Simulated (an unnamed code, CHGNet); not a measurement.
## α-quartz-type GeO2 (metastable phase): properties by level of theory

Reference values: lattice constant a 4.987 Å (measured, temperature not stated, not corrected to a static lattice; as tabulated in Saito and Ono (2011), arXiv:1008.4998); lattice parameter c 5.652 Å (measured, temperature not stated, not corrected to a static lattice; as tabulated in Saito and Ono (2011), arXiv:1008.4998).

```json
[
 {"level (code)": "CHGNet-r²SCAN", "equilibrium lattice constant a (Å)": "4.945", "c axis length (Å)": "5.676"},
 {"level (code)": "PBEsol (unnamed code)", "equilibrium lattice constant a (Å)": "4.990", "c axis length (Å)": "5.692"},
 {"level (code)": "PBE-D4 (unnamed code)", "equilibrium lattice constant a (Å)": "4.970", "c axis length (Å)": "5.712"}
]
```

Differences from the reference values (errors of the level alone only where the reference is corrected to a static lattice):

```
level          lattice constant a (%)  lattice parameter c (%)
-------------  ----------------------  -----------------------
CHGNet-r²SCAN                   -0.84                    +0.42
PBEsol                          +0.06                    +0.71
PBE-D4                          -0.34                    +1.06
```

Nearest: lattice constant a, not ranked (reference at room or unstated temperature); lattice parameter c, not ranked (reference at room or unstated temperature).

Machine-learned potentials (CHGNet-r²SCAN) are trained on DFT data: a solid inside that data is no test of them.

The unnamed code's density-functional and Hartree–Fock values are scalar-relativistic unless marked +SOC, with PAW data made under PBE.

Differences are worked out from the printed values.

Computed values are for the static lattice.

The unnamed code is a program for electronic structure.
